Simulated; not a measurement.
## Convergence study of the k-point mesh at a smearing width of 0.02 eV for Zr (P-3m1, 2 atoms in the cell)

```yaml
crystal:
  lattice:
    - [1.62308, -2.81125, 0.00000]
    - [1.62308, 2.81125, 0.00000]
    - [0.00000, 0.00000, 5.17575]
  atoms:
    - { symbol: Zr, position: [0.33333, 0.66667, 0.25966] }
    - { symbol: Zr, position: [0.66667, 0.33333, 0.75000] }
```

Level of theory: PBE, PAW files (plane waves).

Base settings: basis.ecutwfc = 420 eV; kpoints.mp_grid.grid = 12 12 7; hamiltonian.xc = pbe; hamiltonian.pseudopotentials = {kind: paw} (the program's default PAW files); scf.occupations.method = gaussian; scf.occupations.width = 0.1 eV.

In this ladder: scf.occupations.width = 0.02 eV.

Only quantities that move along the ladder and can be compared are tabulated.

The count of work is k-points × plane waves × bands × iterations; it is no time. 

The starting cell has typed, rounded lattice constants, without a prior relaxation at this level. Its lattice was rescaled by up to half a per cent. One atom was moved a little off its site on purpose. The program's pressure includes its estimate of the finite-basis (Pulay) stress.

| kpoints.mp_grid.grid | free energy less the last step's (meV/atom) | pressure (GPa) | largest difference of a force vector from the last step's (eV/Å) | count of work / last |
|---|---|---|---|---|
| 4 4 3 | 37.91 | 0.04 | 0.064 | 0.0096 |
| 5 5 3 | 2.00 | -0.53 | 0.021 | 0.013 |
| 6 6 4 | 4.94 | -0.96 | 0.037 | 0.026 |
| 7 7 4 | 3.07 | -0.55 | 0.025 | 0.030 |
| 9 9 5 | -2.43 | -0.69 | 0.029 | 0.053 |
| 11 11 6 | -0.20 | -0.85 | 0.022 | 0.089 |
| 13 13 7 | 0.80 | -0.73 | 0.026 | 0.13 |
| 15 15 9 | -1.45 | -0.74 | 0.002 | 0.22 |
| 19 19 10 | 0.31 | -0.77 | 0.017 | 0.33 |
| 23 23 13 | -0.18 | -0.79 | 0.003 | 0.60 |
| 28 28 15 | 0.00 | -0.77 | 0.000 | 1.0 |

Coarsest kpoints.mp_grid.grid that holds the pressure within 0.1 GPa of the last step, with all finer ones: 9 9 5, at 0.053 of the last step's count of work; the step before is off by 0.22 GPa.

Coarsest kpoints.mp_grid.grid that holds the free energy within 0.5 meV/atom of the last step, with all finer ones: 19 19 10, at 0.33 of the last step's count of work; the step before is off by 1.5 meV/atom.

Coarsest kpoints.mp_grid.grid that holds the forces within 0.01 eV/Å of the last step, with all finer ones: 23 23 13; the step before is off by 0.017 eV/Å.

Keys are those of the program.
